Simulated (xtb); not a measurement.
xtb 6.7.1, GFN1-xTB: Fe(acac)(k2OAc)(OH2)2 (CC1=CC(C)=[O]->[Fe]2(<-[OH2])(<-[OH2])([O]1)[O]C(C)=[O]->2), charge 0, multiplicity 5, 28 atoms. The geometry is a generated start, not checked to be a minimum at this level.

```yaml
method: GFN1-xTB
"--acc": 1 (default)
"--etemp (K)": 300 (default)
detailed input (--input): "none: ANC optimiser, Lindh (1995) Hessian, microcycle=20, maxdispl=1.0, hlow=0.01 (default)"
basis_functions: 90
valence_electrons: 86
```

```xyz
28

Fe    -0.7170     0.4127     0.7521
C      0.7510    -2.2066    -2.5835
C      0.4725    -0.9147    -1.8404
C      1.1784     0.2214    -2.2538
C      1.0634     1.4849    -1.6628
C      1.9565     2.5825    -2.2070
O      0.2880     1.7803    -0.7157
O     -0.3661    -0.9499    -0.9029
H      0.7907    -2.0361    -3.6563
H      1.7141    -2.6009    -2.2620
H     -0.0191    -2.9375    -2.3509
H      1.8739     0.1087    -3.0700
H      2.9235     2.5213    -1.7088
H      2.1111     2.4711    -3.2765
H      1.5232     3.5560    -1.9925
C      0.0298    -1.8111     4.2403
C     -0.3340    -0.9795     3.0271
O      0.5452    -0.2548     2.4971
O     -1.5049    -1.0170     2.5755
H     -0.5892    -2.7029     4.2782
H      1.0833    -2.0717     4.2017
H     -0.1525    -1.2179     5.1341
O     -3.0702    -0.1786     0.4000
H     -3.0622    -0.5485     1.2985
H     -2.9640    -0.9365    -0.1862
O     -1.7685     2.6009     1.0998
H     -2.6035     2.5399     0.6269
H     -1.1531     3.0846     0.5379
```

Charge 0 and multiplicity 5 are set for this test and not shown to be the ground state. GFN-xTB has no spin term: --uhf 4 sets the occupations alone.

The structure is relaxed from this start with --opt LEVEL for the levels crude, sloppy, loose, lax, normal, tight, vtight, extreme, once each. Up to the end of the extreme run atoms move by at most 1.6 Å along an axis.

Choose the cheapest level whose final energy lies within 20 meV of that of extreme.

normal: 81 cycles against 117, ending 0.67 meV above.

| level | cycles | energy above the extreme run (meV) | gradient norm (eV/Å) |
|---|---|---|---|
| crude | 6 | 150 | 0.31 |
| sloppy | 8 | 150 | 0.16 |
| loose | 9 | 150 | 0.15 |
| lax | 18 | 140 | 0.062 |
| normal | 81 | 0.67 | 0.041 |
| tight | 91 | 0.076 | 0.020 |
| vtight | 96 | 0.049 | 0.0098 |
| extreme | 117 | — | 0.0019 |
